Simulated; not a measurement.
## Ni: Ni interstitial (started 1.50 Å from the nearest host atom)
Base system: an 8-atom supercell of Ni in the fcc (Cu type) structure (space group Fm-3m, No. 225; a = 3.519 Å; ferromagnetic) at its relaxed geometry.

Now apply this change: a neutral Ni interstitial (started 1.50 Å from the nearest host atom), atoms relaxed at fixed cell.

Computed with PBE (PAW, no spin-orbit coupling), earlier PAW set. Γ-centred 8×8×8 mesh, Fermi–Dirac width 0.05 eV.

The largest displacement of a host atom from its site in the perfect cell amounts to 0.21 Å and the final site of the added atom amounts to 6 Ni at 1.97 Å (octahedral).

Final structure:

```yaml
crystal:
  lattice:
    - [0.00000, 3.51876, 3.51876]
    - [3.51876, 0.00000, 3.51876]
    - [3.51876, 3.51876, 0.00000]
  atoms:
    - { symbol: Ni, position: [0.99087, 0.99985, 0.99985] }
    - { symbol: Ni, position: [0.96061, 0.96989, 0.53011] }
    - { symbol: Ni, position: [0.96061, 0.53011, 0.96989] }
    - { symbol: Ni, position: [0.96064, 0.53012, 0.53012] }
    - { symbol: Ni, position: [0.52088, 0.96988, 0.96988] }
    - { symbol: Ni, position: [0.52087, 0.96988, 0.53012] }
    - { symbol: Ni, position: [0.52087, 0.53012, 0.96988] }
    - { symbol: Ni, position: [0.49058, 0.50015, 0.50015] }
    - { symbol: Ni, position: [0.24074, 0.25000, 0.25000] }
```

The magnetic state is the one reached from the starting moments; the real material's order can differ, and small cells can't hold many antiferromagnetic ones. The cell is small, so the values are those of an ordered compound at a high defect concentration; dilute-limit values will differ. The added atom started off the octahedral site and relaxed into it; this one run doesn't show whether another arrangement, such as a dumbbell, lies lower in energy. The defect cell is spin-polarised and ends with 5.0 μB.
